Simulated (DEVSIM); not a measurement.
Simulated with DEVSIM: 1D Poisson equation in equilibrium, Boltzmann statistics, complete ionisation; no quantum confinement or tunnelling. Metal contacts follow the ideal Schottky-Mott rule: no Fermi-level pinning, no interface dipoles.

Device: Pt/Ta2O5/SiO2/n-Si capacitor, at 300 K.

```csv
layer (left to right),material,thickness (nm),Nd (cm⁻³)
1,Ta2O5,6.20,-
2,SiO2,0.660,-
3,Si,370,2.4e18
```

Metal gate on the left, work function 5.6 eV. Fixed charge at the semiconductor interface -4.2e11 cm⁻² (in units of +e); no interface traps.

The device is made up for the run: typed textbook-type constants, with dimensions and the other settings drawn at random. Values at 300 K; Nc and Nv go as T^1.5, mobilities as T to minus their exponent, the gap by Varshni's rule with the affinity fixed.

```tsv
parameter	Ta2O5	SiO2	Si
gap (eV)	4.4	9	1.124
affinity (eV)	3.3	0.9	4.05
permittivity	24	3.9	11.7
Nc (cm⁻³)	-	-	2.86e19
Nv (cm⁻³)	-	-	3.1e19
Varshni α (eV/K)	-	-	0.000473
Varshni β (K)	-	-	636
```

One input was changed, with this effect: capacitance of the dielectric stack little changed (2.07 μF/cm²); flat-band voltage 1.52 → 1.29 V; minimum of the low-frequency capacitance little changed (0.396 μF/cm²); threshold voltage (band bending 2φF) 0.09 → -0.14 V.

Task: Which change was it?
A) interface trap density 0 → 1e+11 cm^-2 eV^-1
B) temperature 300 → 250 K
C) Ta2O5 thickness 0.0062 → 0.0025 μm
D) fixed charge -4.2e+11 → 2.58e+12 cm^-2
E) gate work function 5.6 → 5.3 eV

Result: D, fixed charge -4.2e+11 → 2.58e+12 cm^-2
